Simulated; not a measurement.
## By hand: formation energy of InSb (wurtzite, P6₃mc) from the elements

Consider the formation energy of InSb (wurtzite, P6₃mc) from the elements. Reaction: Sb (R-3m) + In (I4/mmm) → InSb (wurtzite). Negative: the products are lower in energy. The value is per atom of the solid.

InSb (wurtzite, P6₃mc), 4 atoms in the cell; this is a structure built by hand that this text hasn't matched to a measured one. Conventional cell: a = b = 4.614 Å, c = 7.604 Å, α = β = 90.00°, γ = 120.00°.

Setting: static, neutral cells (PAW) whose structures rest at the PBE+D3(BJ) level. The program runs with its default PAW set. Other levels take these structures. The lattices are those relaxed with PBE+D3(BJ), so at other levels the solids can be strained. Spin-orbit coupling is left out. The In cell is a tetragonal distortion of fcc that is compressed along c, whereas real indium is stretched along c, so the reference isn't indium's measured structure.

Total energies of the cells in eV, at zero smearing width. They compare only within one column; the weights balance every element.

```
cell             atoms  weight     r2SCAN+D4
---------------  -----  ------  ------------
InSb (wurtzite)      4      +1  -24223.31391
Sb (R-3m)            2      −1  -12998.57270
In (I4/mmm)          1      −2   -5611.93356
```

r2SCAN+D4: (-24223.31391) − (-12998.57270) − 2 × (-5611.93356) = -0.874 eV; dividing by 4 atoms gives -0.22 eV/atom.

What follows from the r2SCAN+D4 value: A formula unit of InSb has 2 atoms, so it forms with -0.2185 × 2 = -0.437 eV, or -42.2 kJ/mol at 96.485 kJ/mol per eV.
